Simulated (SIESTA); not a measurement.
**Input and output of a self-consistent single point for ZrBeB (P-6m2, 3 atoms in the cell) (SIESTA)**

Method: GGA PBEsol, numerical atomic orbitals DZP, PseudoDojo PBEsol standard norm-conserving potentials (rewritten from UPF to PSML) (SIESTA 5.4.2).

Input as run:

```
# files in the folder: Zr.psml Be.psml B.psml (PseudoDojo PBEsol standard)
SystemName  ZrBeB
SystemLabel zrbeb

NumberOfAtoms                3
NumberOfSpecies              3
%block ChemicalSpeciesLabel
  1 40 Zr
  2 4 Be
  3 5 B
%endblock ChemicalSpeciesLabel
LatticeConstant              1.0 Ang
%block LatticeVectors
     3.413270000    0.000000000    0.000000000
    -1.706635000    2.955979000    0.000000000
     0.000000000    0.000000000    3.496020000
%endblock LatticeVectors
AtomicCoordinatesFormat      Ang
%block AtomicCoordinatesAndAtomicSpecies
     0.000000000    0.000000000    0.000000000  1
    -0.000001707    1.970653652    1.748010000  2
     1.706636707    0.985325348    1.748010000  3
%endblock AtomicCoordinatesAndAtomicSpecies

XC.functional                GGA
XC.authors                   PBEsol
PAO.BasisSize                DZP
PAO.EnergyShift              0.01 Ry
PAO.Polarization.NonPerturbative true
MeshCutoff                   400 Ry
%block kgrid.MonkhorstPack
   11   0   0  0.0
    0  11   0  0.0
    0   0   9  0.0
%endblock kgrid.MonkhorstPack
OccupationFunction           MP
OccupationMPOrder            0
ElectronicTemperature        100.0 meV

MaxSCFIterations             150
SCF.Mixer.Method             Pulay
SCF.Mixer.Weight             0.25
SCF.Mixer.History            6
SCF.DM.Tolerance             1.0E-05
Diag.ParallelOverK           true
WriteForces                  true
Charge.Mulliken              end
```

Log, with long lists cut:

```
reinit: Reading from file input.fdf

reinit: System Name: ZrBeB
reinit: System Label: zrbeb

coor:   Atomic-coordinates input format  =     Cartesian coordinates
coor:                                          (in Angstroms)

siesta: Atomic coordinates (Bohr) and species
siesta:      0.00000   0.00000   0.00000  1        1
siesta:     -0.00000   3.72400   3.30326  2        2
siesta:      3.22508   1.86200   3.30326  3        3

siesta: System type = bulk

initatomlists: Number of atoms, orbitals, and projectors:      3    38    34

siesta: ******************** Simulation parameters ****************************
redata: Spin configuration                          = none
redata: Time-Reversal Symmetry                      = T
redata: Number of Atomic Species                    =        3
redata: Mesh Cutoff                                 =   400.0000 Ry
redata: Net charge of the system                    =     0.0000 |e|
redata: Min. number of SCF Iter                     =        0
redata: Max. number of SCF Iter                     =      150
redata: SCF convergence failure will abort job
redata: SCF mix quantity                            = Hamiltonian
redata: Mix DM or H after convergence               =   F
redata: Recompute H after scf cycle                 =   F
redata: Mix DM in first SCF step                    =   T
redata: No kicks to SCF
redata: DM Mixing Weight for Kicks                  =     0.5000
redata: Require Harris convergence for SCF          =   F
redata: Harris energy tolerance for SCF             =     0.000100 eV
redata: Require DM convergence for SCF              =   T
redata: DM tolerance for SCF                        =     0.000010
redata: Require EDM convergence for SCF             =   F
redata: EDM tolerance for SCF                       =     0.001000 eV
redata: Require H convergence for SCF               =   T
redata: Hamiltonian tolerance for SCF               =     0.001000 eV
   [... lines left out ...]
diag: Used triangular part                          = Lower
diag: Absolute tolerance                            =  0.100E-15
diag: Orthogonalization factor                      =  0.100E-05
diag: Memory factor                                 =  1.0000

superc: Internal auxiliary supercell:     7 x     7 x     5  =     245
superc: Number of atoms, orbitals, and projectors:    735   9310   8330

                        Single-point calculation

superc: Internal auxiliary supercell:     7 x     7 x     5  =     245
superc: Number of atoms, orbitals, and projectors:    735   9310   8330

outcell: Unit cell vectors (Ang):
        3.413270    0.000000    0.000000
       -1.706635    2.955979    0.000000
        0.000000    0.000000    3.496020

outcell: Cell vector modules (Ang)   :    3.413270    3.413270    3.496020
outcell: Cell angles (23,13,12) (deg):     90.0000     90.0000    120.0000
outcell: Cell volume (Ang**3)        :     35.2733
new_DM -- step:     1
Initializing Density Matrix...

Attempting to read DM from file... Failed...
DM filled with atomic data:

InitMesh: MESH = 36 x 36 x 48 = 62208
InitMesh: Mesh cutoff (required, used) =   400.000   409.925 Ry

stepf: Methfessel-Paxton step function
       Using Hermite-Gauss polynomials of order  0
        iscf     Eharris(eV)        E_KS(eV)     FreeEng(eV)     dDmax    Ef(eV) dHmax(eV)
   scf:    1    -1791.495295    -1829.322981    -1829.328377  1.245343 -8.247469 11.598943
   scf:    2    -1837.809704    -1834.280604    -1834.286115  0.373273 -8.616056  5.320024
   scf:    3    -1835.297679    -1835.159245    -1835.166104  0.195357 -8.853548  0.874048
   scf:    4    -1834.853074    -1835.110330    -1835.116736  0.061586 -8.820883  1.253143
   scf:    5    -1835.252618    -1835.220206    -1835.227578  0.025967 -8.870132  0.038242
   scf:    6    -1835.219391    -1835.219918    -1835.227295  0.003538 -8.877675  0.060160
   scf:    7    -1835.220329    -1835.220244    -1835.227608  0.003259 -8.878677  0.038520
   scf:    8    -1835.220269    -1835.220265    -1835.227636  0.001571 -8.880991  0.006111
   scf:    9    -1835.220270    -1835.220268    -1835.227639  0.000261 -8.880946  0.000274
   scf:   10    -1835.220268    -1835.220268    -1835.227639  0.000018 -8.880951  0.000114
   scf:   11    -1835.220268    -1835.220268    -1835.227639  0.000003 -8.880961  0.000017
SCF Convergence by DM+H criterion
max |DM_out - DM_in|         :     0.0000032529
max |H_out - H_in|      (eV) :     0.0000173416
SCF cycle converged after 11 iterations

Using DM_out to compute the final energy and forces

siesta: E_KS(eV) =            -1835.2203

siesta: E_KS - E_eggbox =     -1835.2203

siesta: Atomic forces (eV/Ang):
     1    0.000045   -0.000025   -0.000000
     2    0.000277   -0.000159    0.000000
     3   -0.000308    0.000177    0.000000
   Tot    0.000014   -0.000007    0.000000
   Max    0.000308
   Res    0.000160    sqrt( Sum f_i^2 / 3N )
   Max    0.000308    constrained

Stress tensor Voigt[x,y,z,yz,xz,xy] (kbar):       33.29       33.62       45.59       -0.00       -0.00        0.29
(Free)E + p*V (eV/cell)    -1836.0533
Target enthalpy (eV/cell)    -1835.2276

siesta: Program's energy decomposition (eV):
siesta: Ebs     =      -641.454462
siesta: Eions   =      2581.409646
siesta: Ena     =       549.260663
siesta: Ekin    =       678.615245
siesta: Enl     =      -131.125672
siesta: Eso     =         0.000000
siesta: Edftu   =         0.000000
siesta: DEna    =        16.308422
siesta: DUscf   =         2.119476
siesta: DUext   =         0.000000
siesta: Ex      =      -338.458865
siesta: Ec      =       -30.529891
siesta: Exc     =      -368.988756
siesta: Eharris =     -1835.220268
siesta: Etot    =     -1835.220268
siesta: FreeEng =     -1835.227639

siesta: Stress tensor (static) (eV/Ang**3):
siesta:     0.020779    0.000179   -0.000000
siesta:     0.000179    0.020987   -0.000000
siesta:    -0.000000   -0.000000    0.028456

siesta: Cell volume =         35.273284 Ang**3

siesta: Pressure (static):
siesta:                Solid            Molecule  Units
siesta:          -0.00025494         -0.00025487  Ry/Bohr**3
siesta:          -0.02340744         -0.02340115  eV/Ang**3
siesta:         -37.50284782        -37.49276940  kBar

mulliken: Atomic and Orbital Populations:

Species: Zr
Atom  Qatom  Qorb
               4s      5s      5s      4py     4pz     4px     5py     5pz
               5px     4dxy    4dyz    4dz2    4dxz    4dx2-y2 4dxy    4dyz
               4dz2    4dxz    4dx2-y2
   1 10.829   1.849  -0.201   0.420   1.880   1.869   1.880   0.277   0.211
              0.277   0.429   0.389   0.458   0.389   0.429   0.038   0.097

              0.001   0.097   0.038

Species: Be
Atom  Qatom  Qorb
               1s      2s      2s      2py     2pz     2px
   2  3.953   1.999  -0.195   0.053   0.710   0.675   0.710

Species: B
Atom  Qatom  Qorb
               2s      2s      2py     2pz     2px     2py     2pz     2px
               3dxy    3dyz    3dz2    3dxz    3dx2-y2
   3  4.219   1.118   0.093   0.734   0.523   0.734   0.175   0.215   0.175
              0.107   0.067   0.103   0.067   0.107

mulliken: Qtot =       19.000

Mulliken Atomic Populations:
Atom #   charge [q] valence [e]  Species
     1     1.171221   10.828779  Zr
     2     0.047384    3.952616  Be
     3    -1.218605    4.218605  B
 Total    -0.000000
```

The run converged in 11 iterations.

The starting cell comes from a database of computed structures (which also holds hypothetical and non-ambient phases and stackings), without a prior relaxation at this level. Values carry the incompleteness of an atom-centred basis. With a pressure of about -4 GPa the cell is away from its equilibrium volume at this level.

Cost on one core of a shared machine: roughly 30 s.
